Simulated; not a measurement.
## ZrS2: response to strain

Base system: ZrS₂ in the CdI2 type structure (space group P-3m1, No. 164; a = 3.5781 Å, c = 5.5401 Å; layered, stacked along the Cartesian z axis). Axes: x lies along a and z along c of the hexagonal cell.

Strains are applied to the cell and any free atomic positions relax.

All numbers come from an electronic-structure code, PBEsol-D3(BJ), PAW, cutoff 420 eV, no SOC.

Notes on the quantities. pressure: mean of the normal stresses, compression positive.

```tsv
case	pressure	band gap	smallest direct gap
base	0.0 kbar	0.29 eV	1.22 eV
uniaxial strain ε_zz = −3.00 %	12.5 kbar	0.12 eV	1.02 eV
uniaxial strain ε_zz = −2.50 %	10.0 kbar	0.15 eV	1.05 eV
uniaxial strain ε_zz = −1.50 %	5.7 kbar	0.21 eV	1.12 eV
uniaxial strain ε_zz = −1.00 %	3.6 kbar	0.23 eV	1.15 eV
uniaxial strain ε_zz = +0.50 %	-1.5 kbar	0.32 eV	1.25 eV
uniaxial strain ε_zz = +1.00 %	-2.8 kbar	0.35 eV	1.27 eV
uniaxial strain ε_zz = +1.50 %	-4.1 kbar	0.38 eV	1.29 eV
uniaxial strain ε_zz = +2.00 %	-5.3 kbar	0.42 eV	1.30 eV
uniaxial strain ε_zz = +2.50 %	…	…	…
```

Task: Complete the table.

Result: 
- uniaxial strain ε_zz = +2.50 %, pressure: -6.5 kbar
- uniaxial strain ε_zz = +2.50 %, band gap: 0.44 eV
- uniaxial strain ε_zz = +2.50 %, smallest direct gap: 1.32 eV

No phonon test of stability was made. A zero or small gap of ZrS2 can be the functional's error rather than a property of the material.
